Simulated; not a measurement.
The reference is Ag₅Pb₂O₆ (space group P-31m, No. 162; a = 5.915 Å, c = 6.426 Å). Axes: x lies along a and z along c of the hexagonal cell.

Computed with PBEsol (plane waves to 420 eV, PAW, no SOC).

Strains are applied to the cell and any free atomic positions relax; under biaxial strain the out-of-plane vector relaxes too.

One change was made to it. Results:

| quantity | base | after |
|---|---|---|
| volume per atom | 14.98 Å³ | 14.74 Å³ |
| pressure (mean of the normal stresses, compression positive) | 0.0 GPa | 1.4 GPa |

Q: What was done to the base?
A) biaxial strain −1.39 %, plane normal [001], relaxed out of plane
B) isotropic strain −4.78 %
C) tensor shear ε_xz = −3.16 %
D) tensor shear ε_yz = −0.63 %

A: A, biaxial strain −1.39 %, plane normal [001], relaxed out of plane. For comparison, the pressure in the other runs: isotropic strain −4.78 % gives 24.0 GPa; tensor shear ε_xz = −3.16 % gives 0.0 GPa; tensor shear ε_yz = −0.63 % gives 0.0 GPa.

Without a gap, meshes like the base's 8×8×6 leave anisotropic stresses uncertain by several tenths of a GPa, and small strain energies with them. No phonon test of stability was made. No Hubbard U is applied. The final runs are not spin-polarised. An odd electron count without spin: Ag5Pb2O6.

The program is an electronic-structure code.
